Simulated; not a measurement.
Base system: PtS2 in the CdI2 type structure (space group P-3m1, No. 164; layered).

```yaml
crystal:
  lattice:
    - [3.55946, 0.00000, 0.00000]
    - [-1.77973, 3.08259, 0.00000]
    - [0.00000, 0.00000, 4.38459]
  atoms:
    - { symbol: Pt, position: [0.00000, 0.00000, 0.00000] }
    - { symbol: S, position: [0.66667, 0.33333, 0.27116] }
    - { symbol: S, position: [0.33333, 0.66667, 0.72884] }
```

Cartesian axes are those of the cell as printed.

The values are results of DFT with PBEsol-D3(BJ), PAW potentials and a 420 eV plane-wave cutoff, no SOC, not measurements.

Strains are applied to the cell and any free atomic positions relax; under biaxial strain the out-of-plane vector relaxes too.

One change was made to it. Results:

The pressure (mean of the normal stresses, compression positive) goes from zero to -0.4 GPa; the band gap is still zero.

Task: Which of these changes matches the shifts?
A) uniaxial strain ε_yy = +0.32 %
B) isotropic strain +2.88 %
C) biaxial strain −3.32 %, plane normal [001], relaxed out of plane

Result: A, uniaxial strain ε_yy = +0.32 %. For comparison, the pressure in the other runs: isotropic strain +2.88 % gives -7.4 GPa; biaxial strain −3.32 %, plane normal [001], relaxed out of plane gives 6.6 GPa.

Without a gap, meshes like the base's 15×15×11 leave anisotropic stresses uncertain by several tenths of a GPa, and small strain energies with them. With Pt present, leaving out spin-orbit coupling can change the band edges. Whether these cells are dynamically stable was not tested. The final runs are not spin-polarised. PBEsol-D3(BJ) pulls the layers of PtS2 much closer together here than in the real crystal, which is a semiconductor. The zero gap and the pressures belong to this collapsed cell.
